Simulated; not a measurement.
# What biaxial strain −2.50 %, plane normal [111], relaxed out of plane does to BN

Consider BN in the zinc blende structure (space group F-43m, No. 216; a = 3.625 Å). Axes: x, y, z lie along the cube axes.

It is then changed as follows: compressive biaxial strain of 2.50 % in the plane normal to [111], as in epitaxy on a mismatched substrate; the out-of-plane cell vector and the atoms relax.

All numbers come from PBE, PAW, 420 eV (no spin-orbit coupling). Settings: 16×16×16 k-points, 0.05 eV Fermi–Dirac smearing.

| quantity | base | changed | shift |
|---|---|---|---|
| space group | F-43m (No. 216) | R3m (No. 160) | – |
| energy relative to the base (free energy F) | 0 meV/atom | +25 meV/atom | +25 meV/atom |
| pressure (mean of the normal stresses, compression positive) | 0.00 GPa | 19.21 GPa | +19.21 GPa |
| band gap (an upper bound: an edge found on the path is not a true extremum; the changed cell) | 4.46 eV | 4.42 eV | -0.04 eV |
| out-of-plane strain | – | +0.41 % | – |
| ratio −ε⊥/ε∥ | – | 0.16 | – |
| mean in-plane stress (compression positive) | – | +28.8 GPa | – |

Cost of the whole job for the changed cell (relaxation, final SCF and bands): about 14 core-seconds (a rough figure).

Whether these cells are dynamically stable was not tested.
